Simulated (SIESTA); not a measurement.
**A short convergence ladder for Sb (I4/mcm, 4 atoms in the cell)**

```yaml
crystal:
  lattice:
    - [-4.01792, 4.01792, 2.01941]
    - [4.01792, -4.01792, 2.01941]
    - [4.01792, 4.01792, -2.01941]
  atoms:
    - { symbol: Sb, position: [0.34874, 0.15126, 0.50000] }
    - { symbol: Sb, position: [0.65126, 0.84874, 0.50000] }
    - { symbol: Sb, position: [0.15126, 0.65126, 0.80252] }
    - { symbol: Sb, position: [0.84874, 0.34874, 0.19748] }
```

Base method: LDA PW92, numerical atomic orbitals DZP, PseudoDojo LDA standard norm-conserving potentials (rewritten from UPF to PSML) (SIESTA 5.4.2).

Base settings: XC.functional = LDA; XC.authors = PW92; potentials = PseudoDojo LDA standard; PAO.BasisSize = DZP; PAO.EnergyShift = 0.005 Ry; MeshCutoff = 400 Ry; kgrid.MonkhorstPack = 4 4 4; OccupationFunction = MP; OccupationMPOrder = 0; ElectronicTemperature = 1160.45 K.

**The force threshold of a relaxation**

On Sb (Fmm2, 4 atoms in the cell): one atom moved by 0.15 angstrom.

In this ladder: MD.TypeOfRun = CG; MD.Steps = 40. SIESTA tests each Cartesian component of the forces against the threshold, while the table gives the length of the largest force vector, which can therefore lie above the threshold in a finished run.

The mesh stays at the base's, so the ladder's end is converged at best in this setting alone.

Only quantities that move along the ladder and can be compared are tabulated.

| MD.MaxForceTol | free energy less the last step's (meV/atom) | largest force left (eV/Å) | relaxation steps |
|---|---|---|---|
| 0.2 eV/Ang | 0.79 | 0.1402 | 2 |
| 0.1 eV/Ang | 0.79 | 0.1402 | 2 |
| 0.05 eV/Ang | 0.01 | 0.0152 | 5 |
| 0.03 eV/Ang | 0.01 | 0.0152 | 5 |
| 0.02 eV/Ang | 0.01 | 0.0152 | 5 |
| 0.01 eV/Ang | 0.00 | 0.0026 | 7 |
| 0.005 eV/Ang | 0.00 | 0.0026 | 7 |
| 0.002 eV/Ang | 0.00 | 0.0026 | 7 |
| 0.001 eV/Ang | 0.00 | 0.0007 | 9 |

Coarsest MD.MaxForceTol that holds the largest force left within 0.005 eV/Å of the last step, with all finer ones: 0.01 eV/Ang; the step before is off by 0.014 eV/Å.

Coarsest MD.MaxForceTol that holds the free energy within 0.05 meV/atom of the last step, with all finer ones: 0.05 eV/Ang; the step before is off by 0.79 meV/atom.

Two neighbours can agree and both be off: 0.2 eV/Ang and 0.1 eV/Ang differ by 0.00 meV/atom in the free energy, yet lie about 0.79 meV/atom from the last step.

On the base run: the starting cell comes from a database of computed structures (which also holds hypothetical and non-ambient phases and stackings), without a prior relaxation at this level. Its lattice was rescaled by up to half a per cent. Values carry the incompleteness of an atom-centred basis. Without a gap this mesh is coarse (it stands for a supercell whose shortest vector is 16 Å).
